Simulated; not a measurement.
Some atoms of an NVE trajectory of WS2 (2H layers), cell W32S64, with the crystal as the starting point [in the run: it stayed crystalline; mean temperature 752 K (target 750 K); density 7.59 g/cm³, volume +2 % from the start crystal's]; time step 2.0 fs, velocity Verlet. All values below come from PBE + D3(BJ) (plane waves, PAW). On the run's last frame a denser k-mesh moved the forces by 0.024 eV/Å rms, the static pressure by -0.40 GPa and the free energy by -18 meV/atom, which is about how far such values are converged.

| atom | mass (u) | x y z (Å) | v (Å/fs) | F (eV/Å) |
|---|---|---|---|---|
| S14 | 32.060 | -0.02028 7.41543 10.79133 | 0.000012 0.000234 -0.003150 | -0.0287 -1.3533 1.2256 |
| W23 | 183.840 | 3.13715 9.30095 9.16659 | 0.001148 0.002205 -0.002670 | -1.0183 -0.3960 1.0962 |
| W71 | 183.840 | 9.43758 9.04516 9.43145 | 0.000009 -0.000095 -0.002544 | -0.4472 1.1654 -2.1105 |
| W94 | 183.840 | 9.28584 7.49598 3.09002 | 0.000966 0.001159 0.002013 | 1.7784 0.0784 3.1074 |

Question: Give their positions one step later.

Answer: x' = x + vΔt + FΔt²/(2m), with 1 eV/(Å·u) = 0.0096485 Å/fs².
```
atom               x' y' z' (Å)
----  -------------------------
S14   -0.02027 7.41508 10.78577
W23     3.13933 9.30531 9.16137
W71     9.43755 9.04509 9.42615
W94     9.28796 7.49830 3.09437
```
